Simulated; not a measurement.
TiB2: B interstitial (started 1.53 Å from the nearest host atom), symmetric start

The reference is a 9-atom supercell of TiB2 (space group P6/mmm, No. 191; a = 3.017 Å, c = 3.185 Å) at its relaxed geometry.

Now apply this change: one B atom is added in an open site, starting 1.53 Å from the nearest host atom, atoms relaxed at fixed cell.

Computed with PBEsol (plane waves to 420 eV, PAW, scalar-relativistic without spin-orbit coupling), earlier PAW set. k-mesh 9×9×9 (Γ-centred); smearing 0.05 eV (Fermi–Dirac).

```json
[
 {"quantity": "pressure", "base": "0.0 GPa", "changed": "33.3 GPa", "shift": "+33.3 GPa"},
 {"quantity": "largest displacement of a host atom from its site in the perfect cell", "base": "–", "changed": "0.33 Å", "shift": "–"},
 {"quantity": "final site of the added atom", "base": "–", "changed": "4 B at 1.81 Å and 4 Ti at 1.84–2.61 Å", "shift": "–"}
]
```

Final structure:

```
CELL_PARAMETERS angstrom
      4.52593    -2.61304     0.00000
      0.00000     5.22609     0.00000
      4.52593     2.61304     3.18495
ATOMIC_POSITIONS crystal
  Ti 0.95506 0.91847 0.00835
  Ti 0.65833 0.32500 0.00833
  Ti 0.36158 0.73151 0.00835
  B  0.49269 0.82501 0.50832
  B  0.15472 0.15542 0.50834
  B  0.82430 0.49458 0.50834
  B  0.82400 0.82501 0.50832
  B  0.49237 0.15542 0.50834
  B  0.16195 0.49458 0.50834
  B  0.15834 0.32501 0.00832
```

The cell is small, so the values are those of an ordered compound at a high defect concentration; dilute-limit values will differ. The defect cell started with symmetry Cmm2, the added atom slightly off the Ti plane, and relaxed to the higher symmetry Cmmm, with that atom in the plane between two Ti. No start of lower symmetry was tried, so it may sit on a saddle. All final runs are without spin polarisation. The defect cell is not spin-polarised.

The program is a quantum-chemistry and plane-wave code.
